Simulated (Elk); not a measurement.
A working Elk input for K₂S (Fm-3m, 3 atoms in the cell) (DFT, LDA (PW92), all-electron FP-LAPW, Elk's shipped species files, default APW+lo basis):

```
tasks
  0

xctype
  3

rgkmax
  7.0

stype
  0

swidth
  0.00183747

scale
  9.90670935

avec
    0.0000000000    0.7071067812    0.7071067812
    0.7071067812    0.0000000000    0.7071067812
    0.7071067812    0.7071067812    0.0000000000

sppath
  './'

atoms
  2   : nspecies
  'K.in'   : spfname
  2   : natoms; atposl, bfcmt below
  0.7500000000  0.7500000000  0.7500000000    0.0 0.0 0.0
  0.2500000000  0.2500000000  0.2500000000    0.0 0.0 0.0
  'S.in'   : spfname
  1   : natoms; atposl, bfcmt below
  0.0000000000  0.0000000000  0.0000000000    0.0 0.0 0.0

ngridk
  7 7 7
```

The run converged in 15 iterations: total energy -43520.0203 eV; top of the valence band (on the code's own zero) 0.56 eV; gap on the k-point mesh 2.12 eV. Each of these slips is then made, one at a time:

(1)
```diff
-  3
+  101
```

(2)
```diff
 tasks
   0
-
 xctype
```

What happens in each case?


(1) A value outside the range that the key allows. The program stopped before any SCF iteration, with the message: Error(getxcdata): xctype not defined : 101.

(2) No blank line behind the list of tasks. The program stopped before any SCF iteration.
```
Error(readinput): error reading tasks
(blank line required after tasks block)
```

The starting cell comes from a database of computed structures (which also holds hypothetical and non-ambient phases and stackings), without a prior relaxation at this level. Values depend on the basis (sphere radii, cutoffs, local orbitals), which need not be converged.

Left out of this page: 3 runs of the series outside the window shown, repeating another row's setting, or not comparable; 1 run of the series stopped by limits of time or memory.
